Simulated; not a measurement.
(MgO)2/(ZnO)4 rock salt (110) superlattice on MgO (ZnO held in this type, which need not be the stable form)

A (110) superlattice of 2 layers of MgO and 4 of ZnO (both in the rock salt type), in-plane lattice that of MgO; the cell holds Mg2O6Zn4 (ZnO held in this type, which need not be the stable form).

Calculation: PBE (plane waves to 420 eV, PAW). Spin–orbit coupling is left out; PBE gaps are too small against experiment. Its k-point mesh 8×6×3, Fermi–Dirac width 0.01 eV.

| Item | Value |
|---|---|
| period | 9.21 Å |
| in-plane lattice vector | 3.008 Å |
| strain of bulk ZnO held on this lattice, in plane and along the normal | -1.76 %, then +1.70 % |
| PBE gap of the superlattice over the mesh and listed points off it | 1.71 eV |

```xyz
12
Lattice="3.0078 0.0000 0.0000 0.0000 4.2536 0.0000 0.0000 0.0000 9.2139" Properties=species:S:1:pos:R:3 pbc="T T T"
Mg     0.0000     0.0000    -0.0191
O      0.0000     2.1268     0.0340
Mg     1.5039     2.1268     1.5227
O      1.5039     0.0000     1.4696
Zn     0.0000     0.0000     3.0267
O      0.0000     2.1268     3.0118
Zn     1.5039     2.1268     4.5771
O      1.5039     0.0000     4.5823
Zn     0.0000     0.0000     6.1403
O      0.0000     2.1268     6.1351
Zn     1.5039     2.1268     7.6907
O      1.5039     0.0000     7.7057
```
